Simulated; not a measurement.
Input for TiSe2 alone, frozen as in the stack (TiSe2 octahedral (1T)):

Input:
```yaml
crystal:
  lattice:
    - [3.617733974, 0.0, 0.0]
    - [-1.808866987, 3.133049526, 0.0]
    - [0.0, 0.0, 27.1]
  atoms:
    - { symbol: Se, position: [0.666666667, 0.333333333, 0.551920123] }
    - { symbol: Ti, position: [0.333333333, 0.666666667, 0.607192736] }
    - { symbol: Se, position: [0.0, 0.0, 0.662832247] }
  symmetry: { detect: true }
basis:
  ecutwfc: 420
  ecutrho_ratio: 4
  xc_grid: 2
kpoints:
  mp_grid: { grid: [15, 15, 1] }
hamiltonian:
  xc: pbe
  dispersion: d3bj
  pseudopotentials: { kind: paw }
scf:
  n_extra_bands: 15
  occupations: { method: fermi_dirac, width: 0.05 }
output:
  forces: true
  eigenvalues: true
efield:
  axis: 3
  dipole_correction: true
```

All values below come from PBE+D3(BJ) (plane waves to 420 eV, PAW). Spin–orbit coupling is left out; the runs are not spin-polarised. Its k-point mesh 15×15×1, Fermi–Dirac width 0.05 eV. A dipole correction is on.

### Question
What does the end of the output print (band table and long remarks left out, numbers rounded to eight decimals)?

### Answer
```
SCF converged after 8 iterations
an eigenvalue changed by more than its tolerance at an iteration that met the thresholds in force, so the SCF went on 1 time …
Free energy (F): -13442.027901 eV
Harris-Foulkes:  -13442.027901 eV  (|F-HF|=3.23e-8)
Internal energy: -13442.023338 eV  (E = F + TS)
E sigma→0 (E₀):  -13442.025619 eV
Entropy (-TS):   -0.004563 eV (-1.521 meV/atom)
Fermi energy:    -2.224144 eV
Dipole field:    D = -0.000720 V/Å  (p = -0.001222 e·Å, saw-weighted, corrected)
Work function:   Φ+ = 5.4158 eV   Φ− = 5.3963 eV
Levels:          The Fermi level and band energies are counted from a zero that moves with the ramp; work functions are not
--- Per-component energies (eV) ---
  E_band       = -1441.112257
  E_kinetic    = 507.467611
  E_local      = -53216.241148  (includes V_loc(G=0)·N_el)
  E_nonlocal   = -1185.409366
  E_hartree    = 26250.989878
  E_xc         = -306.077839
  E_vxc        = -318.466276  (∫ρ·V_xc dr)
  E_paw        = -4868.681417  (= ΣΔE_a)
  E_vpaw       = 269.559743  (= ΣTr[D̂ρ^β])
  E_aug_tail   = -0.001051  (compensation charges beyond the density's cutoff)
  E_efield     = 0.000000  (sawtooth field / dipole correction)
  E_vefield    = -0.000042  (∫n·V_field dr)
  E_ewald      = 19376.792271
  E_disp       = -0.862277  (pairwise vdW)
  E_smearing   = -0.004563  (= −TS)
  E_closure    = 0.000000  (closes the sum)
  Σ components = -13442.027901   (vs F -13442.027901, Δ=0.00e0)
--- Forces (eV/Å), atoms counted from 1 ---
  atom   1  Se    0.00000000     0.00000000    -0.05911814
  atom   2  Ti     0.00000000     0.00000000     0.05251121
  atom   3  Se     0.00000000    0.00000000     0.00661120
  max |Σ_I F_I| component: 4.27e-6 eV/Å
```

Cost: very roughly 18 core-seconds.
